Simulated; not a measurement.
composition Si15B, cell Si60B4, brought to this temperature after a much hotter stage [in the run: it was liquid; mean temperature 2078 K (target 2090 K)]; MD at a mean temperature of 2078 K and a mean pressure of 0.7 GPa, 7.2 ps sampled (in preparation the cell's shape was held), k-points: one point, (1/4, 1/4, 1/4), no spin polarisation or spin-orbit coupling.

Prepared at the same level. The solute's share, one atom in sixteen, is far above doping levels in devices. Atoms moved only 3.0 Å² (mean square) in the hot stage, but went on to move 46 Å² (B) and 69 Å² (Si) within 4.3 ps of the sampled run. Angles count Si neighbours within 3.5 Å. The cell wasn't fully relaxed to the target pressure: the run's mean is 0.7 GPa. On the run's last frame a denser k-mesh moved the forces by 0.097 eV/Å rms, the static pressure by 0.13 GPa and the free energy by 4 meV/atom, which is about how far such values are converged. Warnings of the run: stress scf threshold loose, symmetry auto disabled.

What density; first peak of g(B-Si); Si-Si-Si angle; volume per atom does PBE give?


The density is 2.47 g/cm³ and the first peak of g(B-Si) is 2.06 Å, height 3.3. The Si-Si-Si angle comes out as mean 97°, spread 34°, most frequent near 52° and the volume per atom is 18.1 Å³.
